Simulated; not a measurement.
Structures of equal composition on the (111)B surface of zinc-blende InP (P plane on top): 2x2 Si adatom at H3; 2x2 Si adatom at T4. The slabs share one bottom face, and each structure is named by its start. These are constructed structures in small cells; real faces may alloy, dewet or reconstruct in larger ones, and not all known structures of the face are among them. Slabs of about 15 Å, Fermi-Dirac smearing of 0.025 eV. Bottom of the slabs: H caps. Relaxed from the named starts with such symmetry as they have, on meshes of like density; energies extrapolated to zero smearing; spin only where a row says so; no spin-orbit coupling, no U. Brackets mark spin-polarised runs, whose order is one that fits the cell.

Computed with r2SCAN, at the PBE geometry (plane waves to 500 eV, PAW).

Task: Order them by energy per 1x1 cell (lowest first) at the level r2SCAN, at the PBE geometry.

Result: 2x2 Si adatom at H3 (0.000 eV [spin, 0.6 μB a cell], no gap on the mesh), 2x2 Si adatom at T4 (0.103 eV (3 P–Si bonds formed) [spin, 1.0 μB a cell], gap 0.42 eV on the mesh)
